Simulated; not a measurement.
ZnTe under load (space group R3m), PBEsol with spin-orbit coupling, rigid bands run with an electronic-structure code. Condition of this run: uniaxial stress along [111] of -1 GPa (compression positive) (the target of the relaxation). Band gap 0.88 eV, N_c = 5.81e17 cm⁻³ and N_v = 6.33e18 cm⁻³ at 300 K, direction-averaged conductivity masses of 0.0847 mₑ (electrons) and 0.385 mₑ (holes). Take k_BT = 0.02585 eV.

Question: Find the intrinsic carrier density and the intrinsic Fermi level.

Answer: n_i = √(N_c N_v) exp(−E_g/2k_BT) = 1.92e18 × exp(−17.02) = 7.8e10 cm⁻³. The level lies (k_BT/2) ln(N_v/N_c) = 31 meV from mid-gap (positive towards the conduction band). Each 0.1 eV added to the gap lowers n_i by a factor of 6.9.

Question: What thermal injection velocity √(2k_BT/πm) limits a ballistic channel?

Answer: 1.85e7 cm/s for electrons and 8.67e6 cm/s for holes, a ratio of √(m_h/m_e) = 2.13, for dilute carriers and the averaged masses. Under this stress the holes are heavier along [111] than across it, so their velocity depends on the channel's direction.

Question: What built-in voltage has an abrupt junction with N_A = 1e17 and N_D = 1e17 cm⁻³, all dopants ionised?

Answer: V_bi = E_g/e − (k_BT/e) ln(N_c N_v/(N_A N_D)) = 0.88 − 0.02585 × 5.91 = 0.73 V, for the computed gap.

Rigid bands with the computed gap; masses take one relaxation time for all states. PBEsol puts the gap of ZnTe far below the measured one, so the real n_i is lower by many orders of magnitude and the real V_bi is higher.
